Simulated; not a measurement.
**TeO2 (P2₁2₁2₁, No. 19, 12 atoms in the cell; start mp-561224)**

Method: r²SCAN+rVV10 (plane waves, PAW).

Numerical settings: plane-wave cutoff 560 eV, 8×8×6 k mesh (along the axes of the cell as run), Fermi–Dirac smearing 0.01 eV, scalar-relativistic PAW data made under PBE.

Cell (relaxed at this level):

```yaml
crystal:
  lattice:
    - [4.67390, 0.00000, 0.00000]
    - [0.00000, 4.88657, 0.00000]
    - [0.00000, 0.00000, 7.63865]
  atoms:
    - { symbol: Te, position: [0.72647, 0.52521, 0.37673] }
    - { symbol: Te, position: [0.77353, 0.47479, 0.87673] }
    - { symbol: Te, position: [0.22647, 0.97479, 0.62327] }
    - { symbol: Te, position: [0.27353, 0.02521, 0.12327] }
    - { symbol: O, position: [0.52805, 0.12536, 0.94249] }
    - { symbol: O, position: [0.97195, 0.87464, 0.44249] }
    - { symbol: O, position: [0.02805, 0.37464, 0.05751] }
    - { symbol: O, position: [0.47195, 0.62536, 0.55751] }
    - { symbol: O, position: [0.39935, 0.24271, 0.31220] }
    - { symbol: O, position: [0.10065, 0.75729, 0.81220] }
    - { symbol: O, position: [0.89935, 0.25729, 0.68780] }
    - { symbol: O, position: [0.60065, 0.74271, 0.18780] }
```

- band gap = 3.46 eV
- smallest direct gap on the k points sampled = 3.55 eV
- direct gap at Γ = 4.04 eV

Spin–orbit coupling is not included.

It cost about 4 core-minutes (a rough figure) of CPU time.

A start named mp-… is a Materials Project structure, which need not be a measured phase.
